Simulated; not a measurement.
# SiC (P6₃mc, No. 186, 12 atoms in the cell; start COD 9010158): lattice parameter c by level of theory

No measured value is used here.

| level (code) | value (Å) |
|---|---|
| PBEsol | 15.107 |
| r²SCAN | 15.107 |
| HSE06 | (withheld) |

### Question
Some entries are withheld; supply them.

### Answer

- HSE06, value (Å): 15.080

HSE06: the relaxation could not lower the start's symmetry, so the cell can be a saddle point above a distorted one. Cutoffs and k meshes differ between the levels. The program's density-functional and Hartree–Fock values are scalar-relativistic unless marked +SOC, with PAW data made under PBE.
